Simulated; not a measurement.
Consider HgS in the zinc blende structure (space group F-43m, No. 216).

```yaml
crystal:
  lattice:
    - [0.00000, 2.93793, 2.93793]
    - [2.93793, 0.00000, 2.93793]
    - [2.93793, 2.93793, 0.00000]
  atoms:
    - { symbol: Hg, position: [0.00000, 0.00000, 0.00000] }
    - { symbol: S, position: [0.25000, 0.25000, 0.25000] }
```

Cartesian axes are those of the cell as printed.

The values are results of PBEsol/PAW, without spin-orbit coupling, not measurements.

Strains are applied to the cell and any free atomic positions relax.

One change was made to it. Results:

The valley order (the lowest conduction-band minima on the path, energy above the VBM, named in the base's zone) amounts to Γ 0.02 eV; L along [1-1-1] 1.35 eV; the largest internal atomic displacement amounts to 0.028 Å; the energy goes up by 2.3 meV/atom.

Q: What was done to the base?
A) tensor shear ε_xy = +0.86 %
B) tensor shear ε_xy = +1.71 %
C) tensor shear ε_xy = +1.14 %

A: B, tensor shear ε_xy = +1.71 %. For comparison, the valley order in the other runs: tensor shear ε_xy = +1.14 % gives Γ 0.02 eV; L along [1-1-1] 1.41 eV; tensor shear ε_xy = +0.86 % gives Γ 0.02 eV; L along [1-11] 1.43 eV.

Spin-orbit coupling, missing from the scalar runs, can matter with Hg. Whether these cells are dynamically stable was not tested. The final runs are not spin-polarised.
